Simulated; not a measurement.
Al_Ti in TiAl (P4/mmm) (start: the Ti site; 36-site cell, 4×4×5 shifted sampling), Al-rich (Δμ(Al) = -0.48 eV, Δμ(Ti) = -0.33 eV, bounded by TiAl2 (I4_1/amd); only phases computed here count, gases as isolated molecules at 0 K). Calculation: PBE, PAW (plane waves to 420 eV). In charge state 0 (not spin-polarised) the formation energy is 0.30 eV. The crystal has 3.08 × 10^22 Ti sites per cm³.

### Question
Estimate the equilibrium concentration at 1100 K in the dilute limit, leaving out vibrational entropy and degeneracy.

### Answer
kT = 0.0948 eV; c = N exp(−E_f / kT) = 3.08 × 10^22 × exp(−3.2) ≈ 1 × 10^21 cm^-3. An error of 0.2 eV in E_f moves this by a factor of 8.
